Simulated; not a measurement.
Relaxation of the outer planes of the (100) surface of rock-salt PbS in its 1x1 cell (cut with top plane Pb + S, bottom plane Pb + S), outermost plane spacing 3.00 Å in the ideal cut.

Method: PBE (plane waves to 420 eV, PAW).

Set-up: 10 atoms, Pb5S5, 12.0 Å thick at the start; mesh 6x6x1; 0.025 eV smearing; dipole correction on; all atoms relaxed; held to the start's symmetry, so lower structures may exist; no spin, no spin-orbit, no U.

```json
[
 {"plane": "1", "atoms": "S + Pb", "bulk spacing to the next (Å)": "3.004", "relaxed spacing (Å)": "(withheld)", "change (%)": "(withheld)", "rumpling (Å)": "(withheld)"}
]
```

Q: Some entries are withheld; supply them.

A: 
- 1, relaxed spacing (Å): 2.823
- 1, change (%): -6.0
- 1, rumpling (Å): 0.01
